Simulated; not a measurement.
Functionals compared on a constructed model of the (100) surface of bcc Fe, ferromagnetic, a pseudomorphic layer of V in the host's stacking (bottom of the slab: a bare face, its two planes held), in the program (plane waves, PAW). The structure was relaxed with PBE; the other rows are single points on it. Cutoff 420 eV.

Slab: 7 atoms, 9.3 Å thick at the start (thin: gaps and levels are the slab's own); k 13x13x1, smearing 0.1 eV, dipole-corrected; 2 atoms held, the rest relaxed; symmetry of the start imposed; spin-polarised, ending with about 12.0 μB a cell, the V moment (about −1.4 μB) antiparallel to those of Fe; orders that need a larger cell were not tried, no spin-orbit, no U. It is one candidate, not shown to be the stable structure of the face. These notes are the PBE run's.

```
functional  work function of the top face (eV)  magnetic moment of the cell (μB)           rough cost of the single point
----------  ----------------------------------  --------------------------------  ---------------------------------------
PBE                                       3.67                             12.01                                        –
RPBE                                      3.51                             12.10  about 2.6 core-minutes (a rough figure)
```

The program is an electronic-structure code.
